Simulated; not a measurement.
Input and output of a zone-centre phonon calculation for LaCuO2 (R-3m, 4 atoms in the cell).

Level of theory: LDA (PW92), default PAW files made with PBE (plane waves).

```
LaCuO2
1.0
    1.92851     1.11343     5.65017
   -1.92851     1.11343     5.65017
    0.00000    -2.22686     5.65017
La Cu O
1 1 2
Cartesian
  0.00000   0.00000   8.47526
  0.00000   0.00000   0.00000
  0.00000   0.00000   1.80352
  0.00000   0.00000  15.14699
```

Reference input (self-consistent single point, DFT, LDA (PW92), plane waves, default PAW files made with PBE): basis.ecutwfc = 420 eV; kpoints.mp_grid.grid = 8 8 8; hamiltonian.xc = lda; hamiltonian.pseudopotentials = {kind: paw} (the program's default PAW files); scf.occupations.method = fixed. This run's input differs from it in these lines:

Input:
```diff
@@ -11,3 +11,3 @@
 basis:
-  ecutwfc: 420.0 eV
+  ecutwfc: 250.0 eV
 kpoints:
@@ -19,6 +19,6 @@
   occupations: { method: fixed }
-output:
-  forces: true
-  eigenvalues: true
-  stress: true
+phonons:
+  method: dfpt
+  dielectric: true
+  rigid_motions: translations
```

Output (repeated stretches shortened):

```
SCF iter   1: F=—  HF=-13740.523363 eV  |F-HF|=—  |Δ(HF+E_count)|=         —  Δρ=5.98e-2  dr2=1.36e0  ethr=1.77e-3  ⟨swp⟩=3.7  Hψ=13323  notcnv=0  defer=265
all-band conjugate gradients solve this SCF's bands
preconditioner: auto → Resta (q_TF=auto, 2.489 Å⁻¹)
SCF iter   2: F=—  HF=-13740.106826 eV  |F-HF|=—  |Δ(HF+E_count)|=   4.17e-1  Δρ=5.70e-2  dr2=1.55e0  ethr=1.77e-3  ⟨swp⟩=2.7  Hψ=8766  notcnv=0  defer=350
   [... lines left out ...]
SCF iter   8: F=—  HF=-13739.861643 eV  |F-HF|=—  |Δ(HF+E_count)|=   6.66e-6  Δρ=5.81e-5  dr2=2.41e-6  ethr=8.07e-8  ⟨swp⟩=2.0  Hψ=4763  notcnv=0  defer=150
SCF iter   9: F=—  HF=-13739.861648 eV  |F-HF|=—  |Δ(HF+E_count)|=   4.43e-6  Δρ=3.92e-6  dr2=1.50e-8  ethr=5.74e-9  ⟨swp⟩=2.0  Hψ=6288  notcnv=0  defer=150
SCF iter  10: F=—  HF=-13739.861648 eV  |F-HF|=—  |Δ(HF+E_count)|=  5.00e-10  Δρ=1.05e-6  dr2=1.47e-9  ethr=3.57e-11  ⟨swp⟩=2.0  Hψ=4401  notcnv=0  defer=150
SCF iter  11: F=-13739.861648 eV  HF=-13739.861648 eV  |F-HF|=6.91e-11  |Δ(HF+E_count)|=  1.60e-10  Δρ=3.34e-7  dr2=8.81e-11  ethr=1.00e-12  ⟨swp⟩=10.0  Hψ=24042  notcnv=0
SCF 1 converged in 11 iterations: F = -13739.861648 eV  dr2 = 8.81e-11
DFPT response loops at Γ: preconditioner auto → Resta (q_TF=auto, 2.489 Å⁻¹)  ε∞=4.8 (no band partly filled) …
── the response to a field inside a basis, on 8×8×8 k-points: an SCF that follows is theirs, and a resumed run solves both again ──
Crystal: 4 atoms, lattice volume = 72.794 Å³
Bands: 22, of which v1, the nominal top of the filled ones, is band 21 counted from 1 (20 counted from 0)
k-points: 60 of 512
Initial density: handed on by an earlier stage of this run
Initial wavefunctions: pseudopotential atomic-orbital guess (no wavefunctions were taken with the density)
Eigensolver: Dense (60 Hₖ)
   [... lines left out ...]
Free energy (F): -13739.861648 eV
Fermi energy:    7.429063 eV
   [... lines left out ...]
        184.07      1             3.6391
   [... 5 lines left out ...]
  optical modes at Γ + LO–TO along q̂ = [0.0000, 0.0000, 1.0000]:
      ω (cm⁻¹)  modes    IR ((D/Å)²/amu)
        114.40      2             3.8477
        230.29      1             2.4007
        280.20      2            29.2060
        298.03      2             0.0000
        676.70      1             0.0000
        740.01      1            15.2345
```

The run took 20 SCF iterations in all, over two self-consistent calculations; the first converged in 11.

Summary of the result:
```
Quantity                                                                                                                                 Value
----------------------------------------------------------------------------------------  ----------------------------------------------------
Free energy E − TS (on the zero of these files)                                                                                 -13739.8616 eV
Top of the valence band (on the code's own zero)                                                                                       7.43 eV
Gap on the k-point mesh                                                                                                                2.57 eV
Zone-centre frequencies (cm⁻¹; negative means imaginary)                                  0, 0, 0, 114, 114, 184, 280, 280, 298, 298, 673, 677
ε∞ at this k-point mesh, which may be far from converged in small-gap cells (xx, yy, zz)                                      4.90, 4.90, 4.54
Born charges at this mesh (mean of the diagonal, e)                                                         La 4.11, Cu 0.25, O -2.18, O -2.18
```

The starting cell comes from a database of computed structures (which also holds hypothetical and non-ambient phases and stackings), without a prior relaxation at this level. Its lattice was rescaled by up to half a per cent. The cutoff lies below the one recommended for these files. The frequencies listed for the zone centre hold no LO-TO term.

Cost on one core of a shared machine: roughly 7 min.
